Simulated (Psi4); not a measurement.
Psi4 1.11, CCSD(T)/cc-pvdz, cc_type df, scf_type df, freeze_core True: cluster of 3 water molecules, 9 atoms. The geometry is a generated start, not checked to be a minimum at this level.

```python
memory 32 GB

molecule mol {
0 1
O      0.78465000     0.23580000     0.90321000
H      0.84165000    -0.05880000     1.81228000
H      1.38680000    -0.33643000     0.42739000
O      0.79258000     0.24282000    -2.19711000
H      0.56842000    -0.67585000    -2.34626000
H      1.58296000     0.21240000    -1.65783000
O     -2.35856000     0.17394000     0.91291000
H     -1.91893000    -0.63900000     1.16252000
H     -1.67955000     0.84512000     0.98290000
}

set {
  basis cc-pvdz
  cc_type df
  scf_type df
  freeze_core true
}

energy('ccsd(t)')
print_variables()
```

The program reports basis functions: 72.

It runs on a single node (AMD EPYC (Zen 5), 96 cores on 1 socket, no SMT, 12 L3 cache groups; 94 cores' worth of CPU time may be used).

Times are wall-clock medians of two to five runs, from launch to exit, with nothing else on the machine. Processes are pinned to neighbouring cores unless said otherwise. The build: conda-forge: OpenMP (LLVM), MKL, Libint2; another build can shift the numbers. Scratch files lie in a memory file system.

Started as
```bash
OMP_NUM_THREADS=32 psi4 -n 32 -o stdout input.dat
```
(32 threads, method = ccsd(t), cc_type = df, pno_convergence = not set) it takes 2.4 s and 11 SCF iterations.

### Question
How long does it take after this change: method = dlpno-ccsd(t0), cc_type = not set, pno_convergence = normal?

### Answer
About 1.4 s (3 runs within 2 %): 1.8× as fast. The largest move is in the correlated step: 1.2 s to 0.32 s. What the program resolved moves too: JK builder from DiskDFJK to MemDFJK. Launch, exit and the like take 0.91 s of the 2.4 s. The change alters what is computed, so the results aren't set side by side.
